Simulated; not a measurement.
# What 2 layers does to AlP

Start from AlP in the zinc blende structure (space group F-43m, No. 216; a = 5.508 Å). Axes: x, y, z lie along the cube axes.

Now apply this change: a free-standing slab of 2 layers (4 atoms, 2 a layer) is cut normal to [110], with 15 Å of vacuum and the in-plane cell held at bulk.

The values are results of DFT with PBE, PAW potentials and a 420 eV plane-wave cutoff, scalar-relativistic without spin-orbit coupling, not measurements. Settings: 9×6×1 k-points, 0.05 eV Fermi–Dirac smearing, for the changed cell.

The layer's space group (with vacuum) comes out as Pmn2_1 (No. 31) and the shortest interatomic distance shrinks by 0.085 Å to 2.300 Å. The band gap grows by 0.67 eV, from 1.63 eV to 2.30 eV and the gap character comes out as indirect, Z–U (30 % along) → Γ–X (90 % along). The smallest direct gap drops by 0.65 eV to 2.44 eV and the excess energy per area of both faces (slab less bulk energy over the cell's area: twice a surface energy) is 1.41 J/m². The thickness between the outermost nuclei amounts to 2.30 Å.

Cost of the whole job for the changed cell (relaxation, final SCF and bands): around 100 core-seconds (rough).

The excess energy carries the mismatch between the slab's and the bulk's meshes. Whether these cells are dynamically stable was not tested. k-point labels follow each cell's own Brillouin zone.
